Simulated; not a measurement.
Base system: LiH in the rock salt structure (space group Fm-3m, No. 225; a = 4.0071 Å). Axes: x, y, z lie along the cube axes.

The values are results of PBE (PAW, no spin-orbit coupling), not measurements.

A first run, uniaxial strain ε_yy = −0.84 %, gives secant values C11 ≈ 86 GPa and C12 ≈ 13 GPa from its stress. A second run applies isotropic strain +1.76 %.

Q: What does linear elasticity predict for the bulk modulus −ΔP/(ΔV/V₀) in the second run, and what does the run give?

A: Linear elasticity: (C11 + 2 C12)/3 = 37 GPa. The run gives 32 GPa; any difference comes from nonlinear terms at these strains and numerical noise.

Whether these cells are dynamically stable was not tested.
